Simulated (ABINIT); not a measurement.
## A self-consistent single point of WSi₂ (I4/mmm, 3 atoms in the cell) with ABINIT

Computed with PBE, norm-conserving pseudopotentials (PseudoDojo nc-sr-05 PBE standard) (plane waves; ABINIT).

The input file:

```
# WSi2, PseudoDojo nc-sr-05 PBE standard
pp_dirpath "./"
pseudos "Si.upf, W.upf"
acell 4.5923792657 4.5923792657 4.5923792657 Angstrom
rprim
        -0.3546645226    0.3546645226    0.8651162655
         0.3546645226   -0.3546645226    0.8651162655
         0.3546645226    0.3546645226   -0.8651162655
natom 3
ntypat 2
znucl 14 74
typat 1 1 2
xcart
        -0.0000000000   -0.0000000000    9.9853371444
        -0.0000000000   -0.0000000000    5.0302074336
         0.0000000000    0.0000000000    0.0000000000
ecut 1007 eV
ixc 11
occopt 7
tsmear 0.00183747
nband 16
kptopt 1
ngkpt 14 14 14
nshiftk 1
shiftk 0 0 0
nstep 100
tolvrs 1.0e-11
prtwf 0
prtden 0
prtvol 1
enunit 1
```

Log, with long lists cut:

```
 Symmetries : space group I4/m m m (#139); Bravais tI (body-center tetrag.)

 -outvars: echo values of preprocessed input variables --------
            acell      8.6783391105E+00  8.6783391105E+00  8.6783391105E+00 Bohr
             ecut      3.70065707E+01 Hartree
           enunit           1
              ixc          11
         kptrlatt       14    0    0      0   14    0      0    0   14
          kptrlen      8.61811719E+01
            natom           3
            nband          16
            ngfft          48      48      48
             nkpt         244
            nstep         100
             nsym          16
           ntypat           2
           occopt           7
            rprim     -3.5466452260E-01  3.5466452260E-01  8.6511626550E-01
                       3.5466452260E-01 -3.5466452260E-01  8.6511626550E-01
                       3.5466452260E-01  3.5466452260E-01 -8.6511626550E-01
          spgroup         139
           tolvrs      1.00000000E-11
           tsmear      1.83747000E-03 Hartree
            typat      1  1  2
             xred      6.6499999928E-01  6.6499999928E-01  0.0000000000E+00
                       3.3500000072E-01  3.3500000072E-01  0.0000000000E+00
                       0.0000000000E+00  0.0000000000E+00  0.0000000000E+00
            znucl       14.00000   74.00000

== DATASET  1 ==================================================================

 Exchange-correlation functional for the present dataset will be:
  GGA: Perdew-Burke-Ernzerhof functional - ixc=11
 Citation for XC functional:
  J.P.Perdew, K.Burke, M.Ernzerhof, PRL 77, 3865 (1996)

 Real(R)+Recip(G) space primitive vectors, cartesian coordinates (Bohr,Bohr^-1):
 R(1)= -3.0778990  3.0778990  7.5077723  G(1)=  0.0000000  0.1624485  0.0665977
 R(2)=  3.0778990 -3.0778990  7.5077723  G(2)=  0.1624485  0.0000000  0.0665977
 R(3)=  3.0778990  3.0778990 -7.5077723  G(3)=  0.1624485  0.1624485  0.0000000
 Unit cell volume ucvol=  2.8449839E+02 bohr^3
 Angles (23,13,12)=  1.38454230E+02  1.38454230E+02  6.02080322E+01 degrees

 getcut: wavevector=  0.0000  0.0000  0.0000  ngfft=  48  48  48
         ecut(hartree)=     37.007   => boxcut(ratio)=   2.01977

12 -101130 2 -1 1510                          pspcod,pspxc,lmax,lloc,mmax
     nproj     2     2     2     0

12 -101130 3 -1 1396                          pspcod,pspxc,lmax,lloc,mmax
     nproj     2     2     2     2

   6.68664218E+02                                ecore*ucvol(ha*bohr**3)

 newkpt: prtvol=0 or 1, do not print more k-points.
_setup2: Arith. and geom. avg. npw (full set) are    3059.005    3058.991

--- !BeginCycle
solver: {iscf: 7, nstep: 100, nline: 4, wfoptalg: 0, }
tolerances: {tolvrs: 1.00E-11, }
...

     iter   Etot(hartree)      deltaE(h)  residm     vres2
 ETOT  1  -84.311752437446    -8.431E+01 9.741E-02 3.901E+01
 ETOT  2  -84.344105727581    -3.235E-02 6.154E-02 9.344E+01
 ETOT  3  -84.351893119981    -7.787E-03 1.837E-02 1.300E-01
 ETOT  4  -84.351906224388    -1.310E-05 9.984E-03 9.706E-03
 ETOT  5  -84.351907088945    -8.646E-07 1.022E-02 3.751E-04
 ETOT  6  -84.351907120153    -3.121E-08 8.606E-03 2.938E-06
 ETOT  7  -84.351907120482    -3.291E-10 8.352E-03 6.135E-08
 ETOT  8  -84.351907120485    -2.885E-12 2.496E-03 1.382E-09
 ETOT  9  -84.351907120486    -3.553E-13 4.192E-03 2.023E-12

 At SCF step    9       vres2   =  2.02E-12 < tolvrs=  1.00E-11 =>converged.

 Cartesian components of stress tensor (hartree/bohr^3)
  sigma(1 1)=  1.76436451E-04  sigma(3 2)=  0.00000000E+00
  sigma(2 2)=  1.76436451E-04  sigma(3 1)=  0.00000000E+00
  sigma(3 3)=  2.19599752E-04  sigma(2 1)=  0.00000000E+00

 ----iterations are completed or convergence reached----

 reduced coordinates (array xred) for    3 atoms
       0.664999999276      0.664999999276      0.000000000000
       0.335000000724      0.335000000724      0.000000000000
       0.000000000000      0.000000000000      0.000000000000
 cartesian forces (eV/Angstrom) at end:
    1     -0.00000000000000    -0.00000000000000    -0.01749734755240
    2      0.00000000000000    -0.00000000000000     0.01749734755240
    3      0.00000000000000     0.00000000000000    -0.00000000000000
 frms,max,avg= 8.2483287E-03 1.7497348E-02   0.000E+00  0.000E+00  0.000E+00 e/A
 length scales=  8.678339110515  8.678339110515  8.678339110515 bohr
              =  4.592379265700  4.592379265700  4.592379265700 angstroms
 Fermi (or HOMO) energy (eV) =  13.03456   Average Vxc (eV)= -12.37870
 Eigenvalues (   eV  ) for nkpt= 244  k points:
 kpt#   1, nband= 16, wtk=  0.00036, kpt=  0.0000  0.0000  0.0000 (reduced coord)
 -60.93147  -25.14903  -25.14111  -25.14111   -0.69768    6.43823    9.22669    9.90654
  10.31833   10.31833   13.61511   15.54139   15.98130   15.98130   16.13167   17.41846
 prteigrs : prtvol=0 or 1, do not print more k-points.

--- !EnergyTerms
comment             : Components of total free energy in Hartree
kinetic             :  2.36319750326021E+01
hartree             :  1.40548469695936E+01
xc                  : -1.97936576555705E+01
Ewald energy        : -6.17636591111890E+01
psp_core            :  2.35032689269027E+00
local_psp           : -5.64508226525873E+01
non_local_psp       :  1.36190915741204E+01
internal            : -8.43518989503403E+01
'-kT*entropy'       : -8.17014528999816E-06
total_energy        : -8.43519071204856E+01
total_energy_eV     : -2.29533212397860E+03
band_energy         : -5.91090980833368E+00
...

-Cartesian components of stress tensor (GPa)         [Pressure= -5.6142E+00 GPa]
- sigma(1 1)=  5.19093874E+00  sigma(3 2)=  0.00000000E+00
- sigma(2 2)=  5.19093874E+00  sigma(3 1)=  0.00000000E+00
- sigma(3 3)=  6.46084667E+00  sigma(2 1)=  0.00000000E+00

 Calculation completed.
```

The run converged in 9 iterations.

The starting cell has typed, rounded lattice constants, without a prior relaxation at this level. Its lattice was rescaled by a random factor within 2.5 % of one. Spin polarisation is off. With a pressure of about -6 GPa the cell is away from its equilibrium volume at this level.

Cost on one core of a shared machine: roughly 10 min.
